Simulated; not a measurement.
Some atoms of an NVE trajectory of In (body-centred tetragonal), cell In36, started from the crystal, held near 7 GPa [in the run: it stayed crystalline; mean temperature 301 K (target 300 K); density 7.85 g/cm³, volume -7 % from the start crystal's; cell edges -6, -6, +6 % from the start crystal's; besides heat or pressure, so large a change may be the level's miss, or another phase or state]; time step 4.0 fs, velocity Verlet. The numbers are results of PBE (plane waves, PAW), not measurements. On the run's last frame a denser k-mesh moved the forces by 0.051 eV/Å rms, the static pressure by 0.02 GPa and the free energy by 38 meV/atom, which is about how far such values are converged.

```csv
atom,mass (u),x y z (Å),v (Å/fs),F (eV/Å)
In7,114.818,0.13235 3.20106 5.49112,0.001280 -0.001249 0.000219,-0.0732 -0.2016 -0.3395
In10,114.818,1.38629 7.48083 2.73330,0.002041 -0.000815 -0.000820,0.0277 0.3661 0.1373
In13,114.818,3.22702 0.03121 0.11279,0.001236 0.000368 -0.000829,0.1106 0.1504 0.2547
In14,114.818,4.68986 1.50969 2.98910,0.002642 0.002137 0.004054,0.3537 0.3339 -0.3852
In17,114.818,2.87639 3.06481 0.23958,0.001028 -0.001379 -0.001744,0.0713 0.1445 -0.0002
In19,114.818,3.16773 2.90205 5.51749,0.000646 -0.000201 0.000194,-0.0425 -0.6272 -0.0631
In24,114.818,4.91428 7.53848 8.13102,-0.000235 0.001731 0.000425,0.0399 -0.6372 0.0727
In32,114.818,7.47860 4.61943 7.99873,0.002629 0.000202 -0.000076,0.3457 0.1491 -0.2926
```

Problem. Give their positions one step later.

Solution. x' = x + vΔt + FΔt²/(2m), with 1 eV/(Å·u) = 0.0096485 Å/fs².
```tsv
atom	x' y' z' (Å)
In7	0.13742 3.19593 5.49177
In10	1.39447 7.47782 2.73011
In13	3.23204 0.03278 0.10964
In14	4.70066 1.51846 3.00506
In17	2.88055 3.05940 0.23261
In19	3.17028 2.90082 5.51822
In24	4.91337 7.54497 8.13277
In32	7.48935 4.62034 7.99823
```
